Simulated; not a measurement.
A computed series for PtSe2: response to strain

Base system: PtSe2 in the CdI2 type structure (space group P-3m1, No. 164; a = 3.7385 Å, c = 4.6350 Å; layered; relaxed with 0.1 eV smearing). Axes: x lies along a and z along c of the hexagonal cell.

Strains are applied to the cell and any free atomic positions relax; under biaxial strain the out-of-plane vector relaxes too.

Computed with PBEsol-D3(BJ), no SOC.

Notes on the quantities. in-plane stress: mean in-plane stress (compression positive).

```json
[
 {"variant": "base", "out-of-plane strain": "–", "in-plane stress": "–", "shortest interatomic distance": "2.500 Å"},
 {"variant": "biaxial strain −2.50 %, plane normal [001], relaxed out of plane", "out-of-plane strain": "(withheld)", "in-plane stress": "(withheld)", "shortest interatomic distance": "(withheld)"},
 {"variant": "biaxial strain −1.50 %, plane normal [001], relaxed out of plane", "out-of-plane strain": "+1.97 %", "in-plane stress": "+3.3 GPa", "shortest interatomic distance": "2.489 Å"},
 {"variant": "biaxial strain −0.50 %, plane normal [001], relaxed out of plane", "out-of-plane strain": "+0.64 %", "in-plane stress": "+1.1 GPa", "shortest interatomic distance": "2.496 Å"},
 {"variant": "biaxial strain +0.50 %, plane normal [001], relaxed out of plane", "out-of-plane strain": "-0.63 %", "in-plane stress": "-1.1 GPa", "shortest interatomic distance": "2.504 Å"},
 {"variant": "biaxial strain +1.00 %, plane normal [001], relaxed out of plane", "out-of-plane strain": "-1.25 %", "in-plane stress": "-2.1 GPa", "shortest interatomic distance": "2.508 Å"},
 {"variant": "biaxial strain +1.50 %, plane normal [001], relaxed out of plane", "out-of-plane strain": "-1.86 %", "in-plane stress": "-3.2 GPa", "shortest interatomic distance": "2.512 Å"},
 {"variant": "biaxial strain +2.00 %, plane normal [001], relaxed out of plane", "out-of-plane strain": "-2.46 %", "in-plane stress": "-4.2 GPa", "shortest interatomic distance": "2.516 Å"},
 {"variant": "biaxial strain +2.50 %, plane normal [001], relaxed out of plane", "out-of-plane strain": "-3.06 %", "in-plane stress": "-5.2 GPa", "shortest interatomic distance": "2.521 Å"},
 {"variant": "biaxial strain +3.00 %, plane normal [001], relaxed out of plane", "out-of-plane strain": "-3.65 %", "in-plane stress": "-6.1 GPa", "shortest interatomic distance": "2.525 Å"}
]
```

**Question.** Some entries are withheld; estimate them.

**Answer.** 
- biaxial strain −2.50 %, plane normal [001], relaxed out of plane, out-of-plane strain: +3.37 %
- biaxial strain −2.50 %, plane normal [001], relaxed out of plane, in-plane stress: +5.5 GPa
- biaxial strain −2.50 %, plane normal [001], relaxed out of plane, shortest interatomic distance: 2.483 Å

Whether these cells are dynamically stable was not tested. All final runs are without spin polarisation.
